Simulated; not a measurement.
Structure of liquid or glassy (it is in mid-quench) Si$_{24}$O$_{48}$H$_{2}$ (periodic cell): The frame is taken from the quench, at a set temperature of 2320 K (mean kinetic temperature of the ramp that ends there 2342 K), run with the CHGNet potential and a short-range wall. O atoms were pushed apart under 1.9 Å during the dynamics, to hinder bonds among them. The volume is set by the preparation, not predicted. It is a model cell: composition and starting density were chosen by hand, and all elements were melted together. Formal charges leave 2 electrons over. The stretch lasted under a few ps.

```yaml
crystal:
  lattice:
    - [10.34794, 0.00000, 0.00000]
    - [0.00000, 10.34794, 0.00000]
    - [0.00000, 0.00000, 10.34794]
  atoms:
    - { symbol: Si, position: [0.83525, 0.29532, 0.30233] }
    - { symbol: Si, position: [0.54016, 0.68613, 0.06026] }
    - { symbol: Si, position: [0.92975, 0.27122, 0.89565] }
    - { symbol: Si, position: [0.64743, 0.44141, 0.97757] }
    - { symbol: Si, position: [0.09556, 0.11998, 0.29403] }
    - { symbol: Si, position: [0.11612, 0.03859, 0.88212] }
    - { symbol: Si, position: [0.50354, 0.57318, 0.34305] }
    - { symbol: Si, position: [0.92045, 0.84290, 0.79599] }
    - { symbol: Si, position: [0.33373, 0.84099, 0.91650] }
    - { symbol: Si, position: [0.75586, 0.60521, 0.50778] }
    - { symbol: Si, position: [0.34451, 0.33060, 0.38595] }
    - { symbol: Si, position: [0.23184, 0.58723, 0.48062] }
    - { symbol: Si, position: [0.36800, 0.10495, 0.78269] }
    - { symbol: Si, position: [0.44485, 0.01882, 0.54802] }
    - { symbol: Si, position: [0.21290, 0.94712, 0.50772] }
    - { symbol: Si, position: [0.98984, 0.91085, 0.14888] }
    - { symbol: Si, position: [0.15784, 0.71360, 0.71212] }
    - { symbol: Si, position: [0.00464, 0.66470, 0.32047] }
    - { symbol: Si, position: [0.77883, 0.37947, 0.70374] }
    - { symbol: Si, position: [0.89101, 0.51112, 0.09490] }
    - { symbol: Si, position: [0.49768, 0.26973, 0.62237] }
    - { symbol: Si, position: [0.77202, 0.90229, 0.04183] }
    - { symbol: Si, position: [0.71616, 0.17147, 0.05523] }
    - { symbol: Si, position: [0.64906, 0.77609, 0.66500] }
    - { symbol: O, position: [0.79517, 0.20434, 0.92047] }
    - { symbol: O, position: [0.77125, 0.87183, 0.78087] }
    - { symbol: O, position: [0.92641, 0.31247, 0.74357] }
    - { symbol: O, position: [0.91134, 0.90024, 0.96145] }
    - { symbol: O, position: [0.22663, 0.12816, 0.82317] }
    - { symbol: O, position: [0.01559, 0.57203, 0.15654] }
    - { symbol: O, position: [0.42785, 0.62350, 0.47006] }
    - { symbol: O, position: [0.09801, 0.04565, 0.44770] }
    - { symbol: O, position: [0.12384, 0.03663, 0.17606] }
    - { symbol: O, position: [0.52830, 0.14670, 0.53881] }
    - { symbol: O, position: [0.02630, 0.15427, 0.95134] }
    - { symbol: O, position: [0.52786, 0.89919, 0.61274] }
    - { symbol: O, position: [0.34946, 0.92173, 0.45450] }
    - { symbol: O, position: [0.52247, 0.54990, 0.96154] }
    - { symbol: O, position: [0.24831, 0.74100, 0.85005] }
    - { symbol: O, position: [0.98664, 0.21138, 0.30085] }
    - { symbol: O, position: [0.73209, 0.20675, 0.21694] }
    - { symbol: O, position: [0.37304, 0.33248, 0.55520] }
    - { symbol: O, position: [0.17929, 0.83083, 0.60502] }
    - { symbol: O, position: [0.41784, 0.76989, 0.02668] }
    - { symbol: O, position: [0.46598, 0.39795, 0.33450] }
    - { symbol: O, position: [0.64233, 0.80724, 0.03728] }
    - { symbol: O, position: [0.52912, 0.67555, 0.73754] }
    - { symbol: O, position: [0.24261, 0.45016, 0.41479] }
    - { symbol: O, position: [0.18150, 0.90326, 0.97791] }
    - { symbol: O, position: [0.83650, 0.90829, 0.18385] }
    - { symbol: O, position: [0.63035, 0.30206, 0.04597] }
    - { symbol: O, position: [0.21210, 0.58484, 0.64783] }
    - { symbol: O, position: [0.32572, 0.04079, 0.64246] }
    - { symbol: O, position: [0.51003, 0.61853, 0.20730] }
    - { symbol: O, position: [0.80708, 0.33192, 0.44264] }
    - { symbol: O, position: [0.29773, 0.19051, 0.34286] }
    - { symbol: O, position: [0.95101, 0.39913, 0.99045] }
    - { symbol: O, position: [0.65533, 0.30992, 0.63996] }
    - { symbol: O, position: [0.39996, 0.96763, 0.86378] }
    - { symbol: O, position: [0.83602, 0.40085, 0.21025] }
    - { symbol: O, position: [0.46632, 0.22476, 0.79087] }
    - { symbol: O, position: [0.82256, 0.50344, 0.60150] }
    - { symbol: O, position: [0.73681, 0.77819, 0.55377] }
    - { symbol: O, position: [0.01613, 0.98188, 0.77250] }
    - { symbol: O, position: [0.67036, 0.01520, 0.00227] }
    - { symbol: O, position: [0.74571, 0.55407, 0.03897] }
    - { symbol: O, position: [0.03436, 0.80314, 0.24963] }
    - { symbol: O, position: [0.72505, 0.42351, 0.83896] }
    - { symbol: O, position: [0.16025, 0.66314, 0.35047] }
    - { symbol: O, position: [0.90630, 0.62455, 0.41798] }
    - { symbol: O, position: [0.64441, 0.60077, 0.40577] }
    - { symbol: O, position: [0.00622, 0.71101, 0.74188] }
    - { symbol: H, position: [0.57744, 0.58237, 0.73393] }
    - { symbol: H, position: [0.78921, 0.41334, 0.48527] }
```

Level of theory: PBE, scalar-relativistic without spin-orbit coupling (plane waves to 420 eV, PAW). Sampling: the zone centre alone; Fermi-Dirac width 0.1 eV; no spin polarisation.

**Question.** What static pressure (without the ions' kinetic part) does the frame have on this sampling and cutoff?

**Answer.** 3.31 GPa

**Question.** List the forces that the calculation returns.

**Answer.** 
| atom | Fx | Fy | Fz |
|---|---|---|---|
| Si1 | 1.38 | -7.22 | 0.20 |
| Si2 | 0.44 | -1.84 | -0.46 |
| Si3 | 2.36 | 0.29 | 1.81 |
| Si4 | -1.04 | 1.65 | -1.23 |
| Si5 | 5.92 | -0.97 | 5.03 |
| Si6 | -1.08 | -1.11 | 2.57 |
| Si7 | -1.59 | -4.49 | 5.69 |
| Si8 | 2.48 | 2.71 | 0.69 |
| Si9 | -1.39 | 2.17 | 4.12 |
| Si10 | 2.17 | 5.22 | -1.26 |
| Si11 | -2.42 | -0.38 | 3.38 |
| Si12 | 3.87 | 0.19 | -0.85 |
| Si13 | 0.66 | -2.47 | 2.28 |
| Si14 | 3.05 | -5.80 | -1.27 |
| Si15 | -3.66 | 1.59 | 1.15 |
| Si16 | 3.38 | 0.85 | -0.55 |
| Si17 | 2.72 | 1.87 | 2.27 |
| Si18 | 4.76 | 0.65 | -6.58 |
| Si19 | 1.68 | -0.53 | -0.07 |
| Si20 | -0.78 | -5.49 | -0.18 |
| Si21 | 1.58 | 1.89 | 2.92 |
| Si22 | -4.10 | -0.74 | -1.11 |
| Si23 | -0.69 | -0.80 | 0.16 |
| Si24 | -7.85 | 3.96 | 6.97 |
| O25 | -0.87 | -1.47 | 1.12 |
| O26 | -2.67 | -2.14 | -1.98 |
| O27 | -1.64 | 0.65 | -1.43 |
| O28 | 0.13 | -2.21 | 0.74 |
| O29 | -2.09 | 1.86 | 1.10 |
| O30 | -0.39 | 2.63 | 2.76 |
| O31 | -4.42 | 0.29 | -0.34 |
| O32 | 1.70 | -1.63 | -0.19 |
| O33 | -1.24 | -2.80 | -1.89 |
| O34 | 0.64 | -2.24 | -2.14 |
| O35 | 0.62 | 0.31 | -0.46 |
| O36 | 1.93 | -0.43 | 0.79 |
| O37 | 2.71 | 0.94 | -2.77 |
| O38 | 1.70 | -0.64 | 1.49 |
| O39 | -2.53 | -4.48 | -6.03 |
| O40 | -5.70 | 4.52 | 0.30 |
| O41 | 0.80 | -3.54 | -0.27 |
| O42 | 1.21 | -0.50 | 0.96 |
| O43 | -0.63 | -0.09 | -0.27 |
| O44 | -2.34 | 0.93 | -0.38 |
| O45 | 3.90 | 3.67 | -2.08 |
| O46 | 1.53 | -3.09 | 0.82 |
| O47 | 3.99 | -1.23 | -1.43 |
| O48 | -1.87 | -1.34 | -0.88 |
| O49 | -0.38 | 3.66 | -1.44 |
| O50 | -1.16 | 0.77 | 0.86 |
| O51 | -2.58 | 2.19 | -0.95 |
| O52 | -0.14 | -0.77 | -3.27 |
| O53 | -1.64 | 1.34 | -0.39 |
| O54 | 0.53 | 2.93 | -6.25 |
| O55 | -0.36 | -1.14 | 2.03 |
| O56 | -1.97 | -0.07 | -0.77 |
| O57 | -0.18 | 0.54 | -0.35 |
| O58 | -1.39 | 0.44 | -0.54 |
| O59 | 1.80 | 1.65 | -1.07 |
| O60 | 1.51 | 8.75 | -5.47 |
| O61 | 0.04 | 0.10 | -2.86 |
| O62 | -0.51 | -1.21 | 2.17 |
| O63 | 5.53 | -3.41 | -6.64 |
| O64 | -0.24 | -2.33 | -1.04 |
| O65 | 1.02 | 4.87 | 1.93 |
| O66 | 1.68 | 0.41 | 1.31 |
| O67 | -0.80 | 0.70 | 0.18 |
| O68 | -1.35 | 1.53 | 1.02 |
| O69 | 1.10 | -1.29 | 4.26 |
| O70 | -4.41 | -0.97 | 3.20 |
| O71 | 1.62 | -1.39 | -0.61 |
| O72 | -2.62 | 1.39 | 1.40 |
| H73 | -1.78 | 2.80 | 0.51 |
| H74 | 0.35 | -0.64 | -0.44 |
(forces in eV/Å)
